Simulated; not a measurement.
CdTe under load (space group F-43m), PBE with spin-orbit coupling, rigid bands. Condition of this run: hydrostatic pressure of 1 GPa (compression positive) (the target of the relaxation). Band gap 0.56 eV, N_c = 4.12e17 cm⁻³ and N_v = 1.74e19 cm⁻³ at 300 K, conductivity masses of 0.0690 mₑ (electrons) and 0.523 mₑ (holes). Take k_BT = 0.02585 eV.

Question: What thermal injection velocity √(2k_BT/πm) limits a ballistic channel?

Answer: 2.05e7 cm/s for electrons and 7.44e6 cm/s for holes, a ratio of √(m_h/m_e) = 2.75, for dilute carriers.

Question: Find the intrinsic carrier density and the intrinsic Fermi level.

Answer: n_i = √(N_c N_v) exp(−E_g/2k_BT) = 2.68e18 × exp(−10.83) = 5.3e13 cm⁻³. The level lies (k_BT/2) ln(N_v/N_c) = 48 meV from mid-gap (positive towards the conduction band). Each 0.1 eV added to the gap lowers n_i by a factor of 6.9.

Rigid bands with the computed gap; masses take one relaxation time for all states. Geometry: cell and atoms relaxed with PBEsol.
